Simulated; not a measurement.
# Amorphous Si₂₄O₄₈Na

It comes from a melt-quench run on a machine-learned potential (CHGNet), relaxed afterwards by DFT. O atoms were pushed apart under 1.9 Å during the dynamics, to hinder bonds among them. The hot cell started wider than the set density and was brought back towards it in steps. It is the lowest in DFT energy of 2 quenches. It is a model cell: composition and starting density were chosen by hand, and all elements were melted together. No dispersion term was used.

Method: PBE, scalar-relativistic without spin-orbit coupling (plane waves to 420 eV, PAW). Geometry, pressure, stress and energy are those of the PBE run. Its sampling: a 2×2×2 Γ-centred mesh; Fermi-Dirac width 0.02 eV; collinear spin, started from a total moment of 1 μB (the moments died out). The cell is neutral and has an odd number of electrons: Na was added as an atom, with nothing to take up its electron. That electron partly fills the lowest conduction band, so the Fermi energy lies above the wide gap of the silica network, which is still there.

```yaml
number_of_atoms_in_the_cell: 73
Density (held, not predicted): 2.21 g/cm³
volume_per_atom: 101.9 bohr³
Pressure on a 2×2×2 Γ-centred mesh: 0.18 GPa
Largest force component and largest stress component on that mesh (the relaxation ran on the zone centre alone): 0.11 eV/Å and 1.5 GPa
Gap at the Fermi energy on a 2×2×2 Γ-centred mesh (PBE): none (conduction band partly filled by the electron from Na)
net_moment: 0.00 μB
```

Cut-offs for bonds: Si-Si 2.60 Å, Si-O 1.90 Å, Si-Na 3.05 Å, O-O 1.58 Å, O-Na 2.78 Å, Na-Na 3.65 Å. Two cations that share two anions don't count as bonded, nor two that share one unless they lie closer than Si-Si 2.38 Å, Si-Na 2.96 Å, Na-Na 3.55 Å.

| Property | Result |
|---|---|
| Mean coordination of Si by anions | 4.00 (24 with 4) |
| Mean coordination of O | 2.08 (44 with 2, 4 with 3) |
| Mean coordination of Na by anions | 4.00 (1 with 4) |
| Mean Si-O bond | 1.643 Å (spread 0.021 Å, 96 counted) |
| Mean O-Na bond | 2.478 Å (spread 0.121 Å, 4 counted) |

Its density started from a set value of 2.21 g/cm³. Cooling (nominally 320 K/ps over its main leg) ran many orders faster than in experiment, which tends to leave more defects and strain. A cell of this size samples the disorder only roughly. The volume was held where the preparation left it, at a PBE pressure of 0.2 GPa. Stress components on the final sampling reach 1.5 GPa.
